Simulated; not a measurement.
Consider the following.

```yaml
crystal:
  lattice:
    - [5.15399, 0.00000, 0.00000]
    - [0.00000, 5.22811, 0.00000]
    - [0.87387, 0.00000, 5.25757]
  atoms:
    - { symbol: Zr, position: [0.27631, 0.04215, 0.79040] }
    - { symbol: Zr, position: [0.72369, 0.95785, 0.20960] }
    - { symbol: Zr, position: [0.72369, 0.54215, 0.70960] }
    - { symbol: Zr, position: [0.27631, 0.45785, 0.29040] }
    - { symbol: O, position: [0.93079, 0.83371, 0.84383] }
    - { symbol: O, position: [0.06921, 0.16629, 0.15617] }
    - { symbol: O, position: [0.06921, 0.33371, 0.65617] }
    - { symbol: O, position: [0.93079, 0.66629, 0.34383] }
    - { symbol: O, position: [0.44930, 0.74258, 0.02140] }
    - { symbol: O, position: [0.55070, 0.25742, 0.97860] }
    - { symbol: O, position: [0.55070, 0.24258, 0.47860] }
    - { symbol: O, position: [0.44930, 0.75742, 0.52140] }
```

Space group of this cell: P2_1/c. The cell is taken as given.

Calculation: r2SCAN (plane waves, PAW).

The current runs along the normal of the first two printed vectors; no spin-orbit coupling. Scaled by the factor s: all lengths (ions clamped). Meshes 6×6×6 and 6×6 across the current in all rows.

| s | mean pressure (GPa) | band gap (eV) |
|---|---|---|
| 0.98 | 16.4 | 4.38 |
| 1.00 | -0.1 | 4.14 |
| 1.02 | -12.8 | ? |

Question: Take the slope of the band gap against ln s from the two given rows, extrapolate to s = 1.02, and say what the run there gives.

Answer: Slope = (4.38 − 4.14) / ln 0.98 = -11.9 eV. The line gives 4.14 + (-11.9) × ln 1.02 = 3.90 eV. The run gives 3.91 eV, on the line within the rounding of the table.
